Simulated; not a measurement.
**Defect calculation: Sn_B in zinc-blende BN**

Calculation: PBE, PAW (plane waves to 420 eV). Cell: 64 sites, 2×2×2; final energies on a 2×2×2 shifted mesh. Site at the start: the B site. Finite-size correction: monopole term and site-potential alignment. Dielectric constants: PBE linear response of the host. Host gap at this level: 4.46 eV. These values are not converged in cell size to better than tenths of an eV. The semilocal functional narrows the gap, so deep levels can fall outside it. Spin–orbit coupling is left out; tin is the only heavy atom here. Each state is the lowest found from its start.

```json
[
 {"charge": "+1†", "moment (μB)": "not spin-polarised", "largest move off a lattice site (Å)": "0.32", "image correction with alignment (eV)": "1.11"},
 {"charge": "0*", "moment (μB)": "1.0", "largest move off a lattice site (Å)": "0.36", "image correction with alignment (eV)": "–"},
 {"charge": "−1†", "moment (μB)": "not spin-polarised", "largest move off a lattice site (Å)": "0.41", "image correction with alignment (eV)": "-0.50"}
]
```

* At this level the carrier isn't localised at the defect: at charge 0 electrons occupy the conduction band. Such a state is shallow or no state of the defect, and this cell gives it no level.

† Not settled in this cell, so no level is given: charge +1: a large or scattered potential alignment; charge −1: carriers not clearly localised, a large or scattered potential alignment, level within 0.1 eV of a band edge or past it.

Flagged in the runs: a doubtful potential alignment.
